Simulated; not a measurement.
**Several settings converged on LaRu2 (R3m, 6 atoms in the cell)**

```yaml
crystal:
  lattice:
    - [0.00000, 3.85176, 3.85176]
    - [3.85176, 0.00000, 3.85176]
    - [3.85176, 3.85176, 0.00000]
  atoms:
    - { symbol: La, position: [0.25375, 0.25375, 0.25375] }
    - { symbol: La, position: [0.00000, 0.00000, 0.00000] }
    - { symbol: Ru, position: [0.62500, 0.62500, 0.12500] }
    - { symbol: Ru, position: [0.62500, 0.12500, 0.62500] }
    - { symbol: Ru, position: [0.62500, 0.62500, 0.62500] }
    - { symbol: Ru, position: [0.12500, 0.62500, 0.62500] }
```

Base method: PBEsol, default PAW files made with PBE (plane waves).

Base settings: basis.ecutwfc = 30.9 Ry; kpoints.mp_grid.grid = 6 6 6; hamiltonian.xc = pbesol; hamiltonian.pseudopotentials = {kind: paw} (the program's default PAW files); scf.occupations.method = gaussian; scf.occupations.width = 0.0073 Ry.

The count of work is k-points × plane waves × bands × iterations; it is no time. Core times come from one kind of shared machine, to one figure; runs under 30 s give none.

**The k-point mesh**

Only quantities that move along the ladder and can be compared are tabulated.

| kpoints.mp_grid.grid | free energy less the last step's (meV/atom) | pressure (GPa) | largest difference of a force vector from the last step's (eV/Å) | count of work / last | core time / last (rough) |
|---|---|---|---|---|---|
| 2 2 2 | -45.68 | -6.28 | 0.050 | 0.0069 | – |
| 4 4 4 | 17.56 | -5.97 | 0.026 | 0.022 | – |
| 6 6 6 | -2.83 | -5.87 | 0.003 | 0.055 | – |
| 7 7 7 | 1.67 | -5.87 | 0.004 | 0.076 | – |
| 9 9 9 | -0.73 | -5.92 | 0.002 | 0.15 | 0.1 |
| 11 11 11 | 0.33 | -5.92 | 0.001 | 0.25 | 0.2 |
| 13 13 13 | -0.09 | -5.90 | 0.000 | 0.40 | 0.4 |
| 15 15 15 | -0.03 | -5.92 | 0.000 | 0.59 | 0.6 |
| 18 18 18 | 0.00 | -5.92 | 0.000 | 1.0 | 1 |

Coarsest kpoints.mp_grid.grid that holds the pressure within 0.1 GPa of the last step, with all finer ones: 4 4 4, at 0.022 of the last step's count of work; the step before is off by 0.37 GPa.

Coarsest kpoints.mp_grid.grid that holds the free energy within 5 meV/atom of the last step, with all finer ones: 6 6 6, at 0.055 of the last step's count of work; the step before is off by 18 meV/atom.

Coarsest kpoints.mp_grid.grid that holds the forces within 0.02 eV/Å of the last step, with all finer ones: 6 6 6, at 0.055 of the last step's count of work; the step before is off by 0.026 eV/Å.

**The k-point mesh at a smearing width of 0.3 eV**

In this ladder: scf.occupations.width = 0.022 Ry.

Only quantities that move along the ladder and can be compared are tabulated.

```tsv
kpoints.mp_grid.grid	free energy less the last step's (meV/atom)	pressure (GPa)	largest difference of a force vector from the last step's (eV/Å)	count of work / last
3 3 3	5.73	-5.27	0.014	0.010
4 4 4	11.44	-5.61	0.013	0.022
5 5 5	-4.88	-5.79	0.005	0.033
6 6 6	-1.97	-5.64	0.002	0.055
7 7 7	1.01	-5.60	0.002	0.076
15 15 15	0.00	-5.64	0.000	0.59
18 18 18	0.00	-5.64	0.000	1.0
```

Coarsest kpoints.mp_grid.grid that holds the free energy within 0.5 meV/atom of the last step, with all finer ones: 15 15 15; the step before is off by 1.0 meV/atom.

Coarsest kpoints.mp_grid.grid that holds the pressure within 0.2 GPa of the last step, with all finer ones: 4 4 4, at 0.022 of the last step's count of work; the step before is off by 0.37 GPa.

Coarsest kpoints.mp_grid.grid that holds the forces within 0.005 eV/Å of the last step, with all finer ones: 6 6 6, at 0.055 of the last step's count of work; the step before is off by slightly more than 0.005 eV/Å.

**The width of cold smearing**

In this ladder: kpoints.mp_grid.grid = 10 10 10; scf.occupations.method = cold.

Narrow widths need finer meshes than wide ones, so the last steps can hold mesh noise.

Only quantities that move along the ladder and can be compared are tabulated; pressure and forces are left out.

| scf.occupations.width | free energy less the last step's (meV/atom) |
|---|---|
| 0.0735 Ry | 13.93 |
| 0.0367 Ry | 10.07 |
| 0.022 Ry | 8.18 |
| 0.0147 Ry | 4.67 |
| 0.0073 Ry | 0.00 |

Widest scf.occupations.width that holds the free energy within 2 meV/atom: not settled: the last two steps still differ by 4.7 meV/atom, over half the tolerance, so the ladder does not show it.

On the base run: the starting cell comes from a database of computed structures (which also holds hypothetical and non-ambient phases and stackings), without a prior relaxation at this level. Its lattice was rescaled by up to half a per cent. One atom was moved a little off its site on purpose. Spin polarisation is off. In the base run, with a pressure of about -6 GPa the cell is away from its equilibrium volume at this level. The program's pressure includes its estimate of the finite-basis (Pulay) stress.

Left out of this page: 2 runs of the series outside the window shown, repeating another row's setting, or not comparable.

Keys are those of the program.
